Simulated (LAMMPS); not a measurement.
System: a symmetric tilt boundary about [111] in Cu (fcc), boundary plane (21-3) of one grain on (12-3) of the other.

All values are model results, not measurements: classical force field (static), pair style eam/alloy, file CuNi.eam.alloy, run in LAMMPS.

Starting crystal:

```
Cu
1.0
    3.61500     0.00000     0.00000
    0.00000     3.61500     0.00000
    0.00000     0.00000     3.61500
Cu
4
Direct
  0.00000   0.00000   0.00000
  0.00000   0.50000   0.50000
  0.50000   0.00000   0.50000
  0.50000   0.50000   0.00000
```

**Question.** What does the simulation give for the excess volume, the disorientation (full cubic symmetry)?

**Answer.** excess volume: 0.26 Å; disorientation (full cubic symmetry): 21.79 °.
